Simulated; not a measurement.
## Cu3N with two functionals, isotropic strain −4.74 %

Consider Cu3N (space group Pm-3m, No. 221; a = 3.827 Å).

(Cell as relaxed with PBE.)

Levels (PAW): PBE (420 eV, no SOC); r2SCAN (500 eV, without spin-orbit coupling).

Each level relaxes its own structure.

| base | PBE | r2SCAN |
|---|---|---|
| volume per atom | 14.01 Å³ | 13.58 Å³ |
| lattice parameter a | 3.827 Å | 3.787 Å |
| band gap | 0.22 eV | 0.23 eV |

It is then changed as follows: every lattice vector is shortened by 4.74 %; the atoms relax in the strained cell.

```json
[
 {"quantity": "pressure", "PBE": "23.9 GPa", "r2SCAN": "…"},
 {"quantity": "energy relative to the base (free energy F)", "PBE": "+123 meV/atom", "r2SCAN": "…"},
 {"quantity": "band gap", "PBE": "zero", "r2SCAN": "…"}
]
```

Task: Given the PBE results, estimate those of r2SCAN.

Result: 
- pressure, r2SCAN: 26.3 GPa
- energy relative to the base (free energy F), r2SCAN: +132 meV/atom
- band gap, r2SCAN: zero

PBE's pressure lies 2.4 GPa below r2SCAN's; PBE's energy relative to the base lies 8.6 meV/atom below r2SCAN's; the two agree on the band gap. Neither level is exact; r2SCAN is the comparison here, not a measurement.

The mesh was chosen for an insulator and is coarse for the gapless case. Whether these cells are dynamically stable was not tested. The final runs are not spin-polarised. The zero or small gap of Cu3N can change with the level of theory.
